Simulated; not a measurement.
K2S, response to strain

The parent structure is K2S in the anti-fluorite structure (space group Fm-3m, No. 225).

```yaml
crystal:
  lattice:
    - [0.00000, 3.73098, 3.73098]
    - [3.73098, 0.00000, 3.73098]
    - [3.73098, 3.73098, 0.00000]
  atoms:
    - { symbol: K, position: [0.25000, 0.25000, 0.25000] }
    - { symbol: K, position: [0.75000, 0.75000, 0.75000] }
    - { symbol: S, position: [0.00000, 0.00000, 0.00000] }
```

Cartesian axes are those of the cell as printed.

Strains are applied to the cell and any free atomic positions relax.

Level of theory: Kohn–Sham DFT with the PBE functional, run with PAW and 420 eV plane waves, spin-orbit coupling left out.

Notes on the quantities. pressure: mean of the normal stresses, compression positive.

| case | pressure | smallest direct gap | band gap |
|---|---|---|---|
| base | 0.1 kbar | 2.50 eV | 2.32 eV |
| tensor shear ε_xy = +1.71 % | 0.2 kbar | 2.47 eV | 2.29 eV |
| tensor shear ε_xy = +0.57 % | 0.1 kbar | 2.49 eV | 2.31 eV |
| tensor shear ε_xy = +0.29 % | 0.1 kbar | 2.50 eV | 2.32 eV |
| tensor shear ε_xy = +1.43 % | 0.1 kbar | 2.48 eV | 2.30 eV |
| tensor shear ε_xy = +1.14 % | 0.1 kbar | 2.48 eV | 2.30 eV |
| tensor shear ε_xy = +0.86 % | 0.1 kbar | 2.49 eV | 2.31 eV |
| tensor shear ε_xy = +2.00 % | 0.2 kbar | [?] | 2.29 eV |

### Question
Some entries are withheld; estimate them.

### Answer

- tensor shear ε_xy = +2.00 %, smallest direct gap: 2.46 eV

No phonon test of stability was made.
